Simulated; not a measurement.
Results of PBEsol+SOC (PAW) for antifluorite K2Te.

Output (set-up and result lines):

```
Crystal: 3 atoms, lattice volume = 127.263 Å³
Basis set: ecut = 520 eV, 3479 PW (Γ), exchange–correlation on 90×90×90 points (8 copies of the dense FFT grid, shifted against one another)
Bands: 42, of which v1, the nominal top of the filled ones, is band 34 counted from 1 (33 counted from 0)
Symmetry: 48 space group operations + 48 with time reversal
k-points: 29 of 512
Initial density: superposition of atomic densities (chi_scale 0.1, normalization cell, long waves kept (reshape's long-wave potential 0.00 eV rms))
Functional: x = pbesol(κ = 0.804, μ = 0.12345679012345678), c = pbesol(β = 0.046)
SCF 1 converged in 8 iterations: F = -9939.259197 eV  dr2 = 2.49e-10
SCF converged after 8 iterations
Free energy (F): -9939.259197 eV
Internal energy: -9939.259197 eV  (E = F + TS)
E sigma→0 (E₀):  -9939.259197 eV
Fermi energy:    4.106072 eV
--- Stress (GPa, compression-positive) ---
        0.634413       0.000000      -0.000000
        0.000000       0.634413       0.000000
       -0.000000       0.000000       0.634413
  P = ⅓ Tr σ = 0.6344 GPa (6.344 kbar)
```

Task: Write an input file that produces this run.

Result: Several could match; the one computed here: 
Input:
```yaml
crystal:
  lattice:
    - [0.0, 3.9923062029, 3.9923062029]
    - [3.9923062029, 0.0, 3.9923062029]
    - [3.9923062029, 3.9923062029, 0.0]
  atoms:
    - { symbol: K, position: [0.25, 0.25, 0.25] }
    - { symbol: K, position: [0.75, 0.75, 0.75] }
    - { symbol: Te, position: [0.0, 0.0, 0.0] }
basis:
  ecutwfc: 520
  ecutrho_ratio: 4
  xc_grid: 2
kpoints:
  mp_grid: { grid: [8, 8, 8] }
hamiltonian:
  xc: pbesol
  dispersion: none
  pseudopotentials: { kind: paw }
scf:
  occupations: { method: fermi_dirac, width: 0.01 }
  convergence: { dr2_threshold: 0.0000000003 }
output:
  forces: true
  stress: true
  eigenvalues: true
magnetization:
  noncollinear: true
  spin_orbit: true
```

The cell is one volume of an energy–volume scan, off the minimum.

The PAW data were made under PBE.

Note: the relaxation could not lower the start's symmetry, so the cell can be a saddle point above a distorted one. Note: the volume lies 6 % below that of the published cell.

The program is a code for electronic structure.
